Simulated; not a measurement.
## Response to strain in Li2S

The reference is Li$_{2}$S in the anti-fluorite structure (space group Fm-3m, No. 225; a = 5.655 Å). Axes: x, y, z lie along the cube axes.

Strains are applied to the cell and any free atomic positions relax; under biaxial strain the out-of-plane vector relaxes too.

The values are results of Kohn–Sham DFT with the PBEsol functional, run with PAW and 420 eV plane waves, scalar-relativistic without spin-orbit coupling, not measurements.

Notes on the quantities. energy relative to the base: free energy F.

| biaxial strain, plane normal [111], relaxed out of plane (%) | energy relative to the base (meV/atom) |
|---|---|
| 0 | 0.0 |
| 0.42 | ? |
| 0.83 | 0.6 |
| 1.25 | 1.4 |
| 1.67 | 2.5 |
| 2.08 | 3.8 |
| 2.5 | 5.4 |

Fit ΔE = Aε² + Bε³ (ε in %) to the rows shown and predict the withheld row.

Least squares on the printed values gives A = 0.939 and B = -0.030 meV/atom (largest residual 0.0 meV/atom); this predicts 0.2 meV/atom, and the run gives 0.2 meV/atom, in agreement.

Whether these cells are dynamically stable was not tested.
